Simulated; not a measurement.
**PbTiO3 under a change: Re on a Ti site, symmetric start**

The parent structure is a 15-atom supercell of PbTiO3 in the cubic perovskite structure (space group Pm-3m, No. 221; a = 3.935 Å) at its relaxed geometry.

One thing is altered: a neutral Re on a Ti site, symmetric start, atoms relaxed at fixed cell.

Computed with r2SCAN, spin-orbit coupling left out. Γ-centred 4×5×5 mesh, Fermi–Dirac width 0.01 eV.

| quantity | base | changed | shift |
|---|---|---|---|
| pressure | 0.0 GPa | 4.0 GPa | +4.0 GPa |
| energy gained by relaxation | – | 0.06 eV | – |
| largest displacement of a host atom from its site in the perfect cell | – | 0.13 Å | – |
| mean distance from the defect site to its nearest host atoms | 1.97 Å | 1.99 Å | +0.02 Å |

Final structure:

```yaml
crystal:
  lattice:
    - [3.93504, -3.93504, -3.93504]
    - [0.00000, 3.93504, -3.93504]
    - [3.93504, 0.00000, 3.93504]
  atoms:
    - { symbol: Pb, position: [0.01980, 0.00000, 0.00000] }
    - { symbol: Pb, position: [0.64686, 0.66667, 0.33333] }
    - { symbol: Pb, position: [0.33333, 0.33333, 0.66667] }
    - { symbol: Re, position: [0.83333, 0.33333, 0.66667] }
    - { symbol: Ti, position: [0.50413, 0.00000, 0.00000] }
    - { symbol: Ti, position: [0.16254, 0.66667, 0.33333] }
    - { symbol: O, position: [0.66267, 0.16640, 0.33280] }
    - { symbol: O, position: [0.33333, 0.83333, 0.66667] }
    - { symbol: O, position: [0.00399, 0.50026, 0.00053] }
    - { symbol: O, position: [0.00399, 0.50026, 0.49974] }
    - { symbol: O, position: [0.66267, 0.16640, 0.83360] }
    - { symbol: O, position: [0.33333, 0.83333, 0.16667] }
    - { symbol: O, position: [0.00399, 0.99947, 0.49974] }
    - { symbol: O, position: [0.66267, 0.66720, 0.83360] }
    - { symbol: O, position: [0.33333, 0.33333, 0.16667] }
```

Other magnetic orders, which the real material may have, were not ruled out. In so small a cell the defect repeats every few ångströms: this is an ordered compound, not a dilute defect. The defect started on the symmetric site and kept its symmetry, so it may sit on a saddle. No Hubbard U is applied, and correlation can decide whether such a compound is a metal. Spin-polarised in the final run: Re on a Ti site; the other runs are not. Many cubic perovskites are stable only at high temperature; tilts and polar distortions were not tested. The defect cell is spin-polarised and ends with 3.0 μB. This is not the structure that PbTiO3 has at room temperature and ambient pressure.
